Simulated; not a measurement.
Base system: Ni$_{3}$Sn$_{4}$ (space group C2/m, No. 12; non-magnetic).

```
Ni3Sn4
1.0
    6.15365    -2.04983     0.00000
    6.15365     2.04983     0.00000
   -1.37363     0.00000     5.08993
Ni Sn
3 4
Cartesian
  0.00000   0.00000   0.00000
  8.73607   0.00000   3.37940
  2.19760   0.00000   1.71052
  6.61550   0.00000   1.59277
  4.31817   0.00000   3.49716
  9.93804   0.00000   0.95733
  0.99563   0.00000   4.13260
```

Cartesian axes are those of the cell as printed.

Calculations: PBE (PAW; 420 eV plane waves; no SOC), earlier PAW set.

Base values:

```
Item               Result
---------------  --------
Volume per atom  18.34 Å³
Pressure          0.0 GPa
Band gap             zero
```

One thing is altered: biaxial strain −1.14 %, plane normal [001], relaxed out of plane (Cartesian); in-plane vectors clamped, the third vector and the atoms free.

### Question
What happens to the volume per atom, pressure and band gap?

### Answer
The volume per atom decreases by 0.23 Å³ to 18.11 Å³; the pressure (mean of the normal stresses, compression positive) goes from zero to 1.3 GPa; the band gap remains zero.

Whether these cells are dynamically stable was not tested. Starting moments died away, wholly or in part, for the base; another magnetic solution may exist. All final runs are without spin polarisation.
